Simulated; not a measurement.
**MgS with two functionals, biaxial strain −4.72 %, plane normal [001], relaxed out of plane**

The parent structure is MgS in the rock salt structure (space group Fm-3m, No. 225; a = 5.230 Å). Axes: x, y, z lie along the cube axes.

(Cell as relaxed with PBE.)

Levels (PAW, earlier PAW set): PBE (420 eV, without spin-orbit coupling); r2SCAN (500 eV, scalar-relativistic without spin-orbit coupling).

Each level relaxes its own structure.

```json
[
 {"base": "volume per atom", "PBE": "17.88 Å³", "r2SCAN": "17.63 Å³"},
 {"base": "lattice parameter a", "PBE": "5.230 Å", "r2SCAN": "5.205 Å"},
 {"base": "band gap", "PBE": "2.76 eV", "r2SCAN": "3.47 eV"}
]
```

One thing is altered: compressive biaxial strain of 4.72 % in the plane normal to [001], as in epitaxy on a mismatched substrate; the out-of-plane cell vector and the atoms relax.

| quantity | PBE | r2SCAN |
|---|---|---|
| band gap | 2.63 eV | ? |
| smallest direct gap | 3.95 eV | ? |
| out-of-plane strain | +3.14 % | ? |

Predict the r2SCAN column.


- band gap, r2SCAN: 3.33 eV
- smallest direct gap, r2SCAN: 5.03 eV
- out-of-plane strain, r2SCAN: +3.00 %

PBE's band gap lies 0.70 eV below r2SCAN's; PBE's smallest direct gap lies 1.08 eV below r2SCAN's; PBE's out-of-plane strain lies 0.14 % above r2SCAN's. Neither level is exact; r2SCAN is the comparison here, not a measurement.

Whether these cells are dynamically stable was not tested.
